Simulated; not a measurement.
Functionals compared on NH2 on monolayer 1H MoS2, one in a 3x3 cell, started at the site 'bridge S-S (span 3.2 Å)', in the program (plane waves, PAW). The structure was relaxed with PBE; the other rows are single points on it, each with its references at the same level. Cutoff 420 eV (500 eV for r2SCAN). The points keep PBE's geometry, so relaxation under RPBE and r2SCAN themselves is left out.

Host crystal: monolayer 1H MoS2, with a band gap (PBE, scalar-relativistic without spin-orbit coupling).

Model: 30-atom slab, 2x2x1 mesh, Fermi-Dirac 0.01 eV, dipole correction, 1 atoms held, the rest relaxed; no symmetry held; spin-polarised, ending with about 1.0 μB a cell; orders that need a larger cell were not tried, no spin-orbit, no U, no dispersion correction. At the end it is bonded to S. In PBE it is, or lies within 0.03 eV of, the lowest of the starts that converged. These notes are the PBE run's. RPBE: The program's check for a lower electronic state was not made. r2SCAN: The program's check for a lower electronic state was not made. Adsorption energies are against NH3(g) − ½ H2(g). A negative adsorption energy means that the adsorbate is more stable on the surface than in its reference.

| functional | adsorption energy (eV) | magnetic moment of the cell (μB) | rough cost of the single point |
|---|---|---|---|
| PBE | 2.54 | 1.00 | – |
| RPBE | [?] | 1.00 | about 3 core-minutes (a rough figure) |
| r2SCAN | 2.54 | 1.00 | roughly 8 core-minutes |

Q: Some entries are withheld; supply them.

A: 
- RPBE, adsorption energy (eV): 2.68

The program is a first-principles code.
